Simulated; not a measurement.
Band offsets of ZnO less AlN at a (10-10) junction, both in the wurtzite type on the lattice of ZnO, plain interfaces, from a 4/4 superlattice relaxed at PBE. Every level ran on that geometry; hybrids on coarser meshes.

Levels used, each named beside its values: PBE (plane waves to 420 eV, PAW); r2SCAN (plane waves to 500 eV, PAW); HSE06 (plane waves to 420 eV, PAW); HSE06 with spin-orbit coupling (plane waves to 420 eV, PAW). Geometries and values that name no level are of the first. Values not marked SOC have no spin–orbit coupling; PBE gaps are too small against experiment. Its k-point mesh 7×5×1, Fermi–Dirac width 0.01 eV. HSE06 ran on meshes of its own (6×4×4, 5×3×1, 5×3×3); its edges and gaps are taken over the mesh and over extra points off it, mostly where PBE has its edges.

```tsv
level	valence offset (eV)	conduction offset (eV)	alignment
PBE	-0.28	-2.70	–
r2SCAN	-0.34	-2.94	–
HSE06 edges, PBE line-up	(withheld)	(withheld)	–
HSE06	(withheld)	(withheld)	–
HSE06+SOC	(withheld)	(withheld)	–
```

Question: Fill in the missing entries.

Answer: 
- HSE06 edges, PBE line-up, valence offset (eV): -0.62
- HSE06 edges, PBE line-up, conduction offset (eV): -2.66
- HSE06, valence offset (eV): -0.73
- HSE06, conduction offset (eV): -2.77
- HSE06+SOC, valence offset (eV): -0.73
- HSE06+SOC, conduction offset (eV): -2.77

Against the last row, PBE's valence offset differs by +0.45 eV and its conduction offset by +0.07 eV (PBE less that row).
